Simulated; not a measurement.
# H on the 1x1 (100) surface of Ti3AlC (cut with top plane Al + Ti), one in a 1x1 cell, started at the site 'bridge Al-Ti (span 3.0 Å)'

Host crystal: Ti3AlC, a metal or without a clear band gap (PBE).

These are PBE (plane waves to 420 eV, PAW) values and carry that method's errors.

Set-up: 13 atoms, 8.3 Å thick at the start under the adsorbate (thin: gaps and levels are the slab's own); mesh 8x8x1; 0.1 eV smearing; dipole correction on; 5 atoms held, the rest relaxed; held to the start's symmetry, so lower structures may exist; no spin, no spin-orbit, no U, no dispersion correction. At the end it is bonded to Al + Ti. In PBE it is, or lies within 0.03 eV of, the lowest of the starts that converged.

| Property | Value |
|---|---|
| adsorption energy against ½ H2(g) | -27 kJ/mol |
| work function of the top face | 3.59 eV |
| change of the work function | -0.091 eV |
| change of the step from the bottom to the top vacuum level, against the clean slab | -0.091 eV |
| energy released by relaxation | 0.16 eV |
| height of the binding atom over the mean of the host atoms within 0.3 Å of the top one | 1.246 Å |
| nearest host atoms of the binding atom | Al at 1.78 Å, Ti at 1.97 Å |
| largest move of a host atom | 0.19 Å |
| caution | the clean host was not checked against rearrangement in a larger or rattled cell |
| cost | about 3 core-minutes (a rough figure) |

A negative adsorption energy means that the adsorbate is more stable on the surface than in its reference.
